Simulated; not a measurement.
The reference is Be$_{2}$C (space group Fm-3m, No. 225; a = 4.328 Å). Axes: x, y, z lie along the cube axes.

Now apply this change: biaxial strain −1.50 %, plane normal [001], relaxed out of plane (Cartesian); in-plane vectors clamped, the third vector and the atoms free.

Method: PBE (plane waves to 420 eV, PAW, spin-orbit coupling left out).

Task: Give the band edges at the high-symmetry points of the new zone, measured from its valence-band maximum.

Result: 
```
point  valence edge (eV)  conduction edge (eV)
-----  -----------------  --------------------
Γ                   0.00                  4.07
X                  -4.91                  1.06
P                  -6.02                  5.61
N                  -1.82                  4.90
M                  -4.79                  1.29
S                  -3.98                  3.58
S₀                 -3.98                  3.58
R                  -6.02                  5.77
G                  -6.02                  5.77
```

The gap is 1.06 eV, indirect, Γ → X.

Stability against distortions was not tested. k-point labels follow each cell's own Brillouin zone.

The program is a first-principles code.
